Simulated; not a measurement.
Step by step: reaction energy

Consider the reaction energy. Reaction: 1/2 CuF2 (P2₁/c) + Li (bcc) → LiF (rock salt) + 1/2 Cu (fcc). A negative value means that the right-hand side lies lower.

LiF (rock salt, Fm-3m), 2 atoms in the cell. Conventional cell: a = 4.000 Å, b = 4.000 Å, c = 4.000 Å, α = 90.00°, β = 90.00°, γ = 90.00°.

CuF2 (P2₁/c), 6 atoms in the cell; metallic (partly filled levels) with PBE; spin state with PBE: parallel moments, net moment 2.0 μB a cell. Conventional cell: a = 3.3265 Å, b = 4.5782 Å, c = 5.3795 Å, α = γ = 90.00°, β = 120.59°.

Method: PAW, neutral cells at 0 K with nuclei at rest, on structures from PBE+D3(BJ). The program runs with its default PAW set. Other levels take these structures. The lattices are those relaxed with PBE+D3(BJ), so at other levels the solids can be strained, which adds to the spread. A dispersion term (D3(BJ), or D4 for r2SCAN) was computed beside these levels and is taken off wherever the name lacks it. The PAW files were made for PBE and serve at the other functionals too. Space groups of crystals are read within 0.01 Å. No Hubbard U is applied. Spin states are those reached from the starting moments, not proven ground states. Where moments are parallel, another order may lie lower.

Total energies of the cells in eV, at zero smearing width. They compare only within one column; the weights balance every element.

| cell | atoms | weight | PBE | PBEsol |
|---|---|---|---|---|
| LiF (rock salt) | 2 | +4 | -1016.16153 | -1006.55658 |
| Cu (fcc) | 1 | +2 | -6625.15759 | -6588.77340 |
| CuF2 (P2₁/c) | 6 | −1 | -16481.69901 | -16376.89902 |
| Li (bcc) | 1 | −4 | -204.67771 | -202.98910 |

PBE: 4 × (-1016.16153) + 2 × (-6625.15759) − (-16481.69901) − 4 × (-204.67771) = -14.551 eV; dividing by 4 gives -3.64 eV.

PBEsol: 4 × (-1006.55658) + 2 × (-6588.77340) − (-16376.89902) − 4 × (-202.98910) = -14.918 eV; dividing by 4 gives -3.73 eV.

What follows from the PBE value: Per mole of the reaction as written, -3.638 eV × 96.485 = -351.0 kJ.
